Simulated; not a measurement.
Start of a relaxation of CaF2-ML on HfS2 (HfS2 octahedral (1T); with S of the lower layer towards F of the upper; CaF2-ML a predicted or substrate-bound sheet, here free; layers strained to one cell):

```xyz
6
Lattice="3.6177 0.0000 0.0000 -1.8089 3.1330 0.0000 0.0000 0.0000 25.9000" Properties=species:S:1:pos:R:3 pbc="T T T"
S      1.8089     1.0443     9.0000
Hf     0.0000     0.0000    10.4500
S      0.0000     2.0887    11.9000
F      0.0000     0.0000    15.0000
Ca     1.8089     1.0443    15.9500
F      0.0000     2.0887    16.9000
```

Level of theory: PBE (plane waves to 420 eV, PAW). Spin–orbit coupling is left out. Its k-point mesh 9×9×1, Fermi–Dirac width 0.01 eV. A dipole correction is on.

Without a dispersion term the force test is met over a range of spacings. Held fixed: the whole cell; free forces relaxed under 0.012 eV/Å.

Q: What does it relax into, and how much energy is released?

A: The energy falls by 0.007 eV, and the end has space group P3m1, which the start had and the run cannot lower; the largest move of an atom within the cell is 0.240 Å (S1).

```xyz
6
Lattice="3.6177 0.0000 0.0000 -1.8089 3.1330 0.0000 0.0000 0.0000 25.9000" Properties=species:S:1:pos:R:3 pbc="T T T"
S      1.8089     1.0443     8.7599
Hf     0.0000     0.0000    10.2212
S      0.0000     2.0887    11.6823
F      0.0000     0.0000    15.2269
Ca     1.8089     1.0443    16.1789
F      0.0000     2.0887    17.1308
```
